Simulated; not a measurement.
Band offsets of NaCl less LiBr at a (001) junction, both in the rock salt type on the lattice of LiBr, plain interfaces, from a 6/6 superlattice relaxed at PBE. Every level ran on that geometry; hybrids on coarser meshes.

Levels used, each named beside its values: PBE (plane waves to 420 eV, PAW); HSE06 (plane waves to 420 eV, PAW). Geometries and values that name no level are of the first. No spin–orbit coupling; PBE gaps are too small against experiment. Its k-point mesh 6×6×1, Fermi–Dirac width 0.01 eV. HSE06 ran on meshes of its own (5×5×4, 4×4×1); its edges and gaps are taken over the mesh and over extra points off it, mostly where PBE has its edges.

```json
[
 {"level": "PBE", "valence offset (eV)": "-1.03", "conduction offset (eV)": "-0.78", "alignment": "type II"},
 {"level": "HSE06 edges, PBE line-up", "valence offset (eV)": "?", "conduction offset (eV)": "?", "alignment": "?"},
 {"level": "HSE06", "valence offset (eV)": "?", "conduction offset (eV)": "?", "alignment": "–"}
]
```

Question: Complete the blanks.

Answer: 
- HSE06 edges, PBE line-up, valence offset (eV): -1.18
- HSE06 edges, PBE line-up, conduction offset (eV): -0.77
- HSE06 edges, PBE line-up, alignment: type II
- HSE06, valence offset (eV): -1.20
- HSE06, conduction offset (eV): -0.79

Against the last row, PBE's valence offset differs by +0.17 eV and its conduction offset by +0.01 eV (PBE less that row).
